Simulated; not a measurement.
```
CELL_PARAMETERS angstrom
      1.99915     1.15421     8.99310
     -1.99915     1.15421     8.99310
      0.00000    -2.30842     8.99310
ATOMIC_POSITIONS crystal
  Bi 0.40272 0.40272 0.40272
  Bi 0.59728 0.59728 0.59728
  Se 0.00000 0.00000 0.00000
  Se 0.20498 0.20498 0.20498
  Se 0.79502 0.79502 0.79502
```

Cell and atoms relaxed under a pressure of 4.2 GPa. No spin polarisation.

All numbers come from PBEsol-D3(BJ) (PAW, without spin-orbit coupling). Γ-centred 9×9×9 mesh, Fermi–Dirac width 0.05 eV.

Problem. Predict the width of the top valence band and valence-band top at Γ.

Solution. The width of the top valence band is 2.09 eV over the sampled k-points and the valence-band top at Γ (three highest levels, from the highest of them) comes out as 0.00, -1.47, -1.47 eV.

The top valence band curves upwards from Γ within the layer plane, so its true maximum lies off Γ, between the sampled k-points. With Bi present, leaving out spin-orbit coupling can shift gaps and masses markedly. No symmetry-breaking start was tried, so stability is untested.
